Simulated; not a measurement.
HfC: strain tensor (xx, yy, zz, yz, xz, xy) = (+0.25, +0.96, +1.57, +0.41, −0.54, +0.41) %

Consider HfC in the rock salt structure (space group Fm-3m, No. 225; a = 4.6514 Å; relaxed with 0.1 eV smearing). Axes: x, y, z lie along the cube axes.

It is then changed as follows: the symmetric strain tensor [0.0025 0.0041 -0.0054; 0.0041 0.0096 0.0041; -0.0054 0.0041 0.0157]; the atoms relax in the strained cell.

Level of theory: DFT with PBE, PAW potentials and a 420 eV plane-wave cutoff, without spin-orbit coupling. Γ-centred 21×21×21 mesh, Fermi–Dirac width 0.1 eV.

- Volume per atom: 12.93 Å³ (base 12.58 Å³)
- Space group: P-1 (No. 2) (base Fm-3m (No. 225))
- Shortest interatomic distance: 2.332 Å (base 2.326 Å)
- Energy relative to the base (free energy F): +9.7 meV/atom
- Band gap: zero (base zero)
- Stress (xx, yy, zz, yz, xz, xy; compression positive): (-3.7, -6.2, -8.3, -1.3, 1.8, -1.3) GPa

Final structure:

```xyz
2
Lattice="-0.0030 2.3575 2.3717 2.3189 0.0191 2.3496 2.3410 2.3575 -0.0030" Properties=species:S:1:pos:R:3 pbc="T T T"
C      0.0000     0.0000     0.0000
Hf     2.3285     2.3671     2.3592
```

Each relaxation kept the symmetry of its starting cell; stability was not tested.
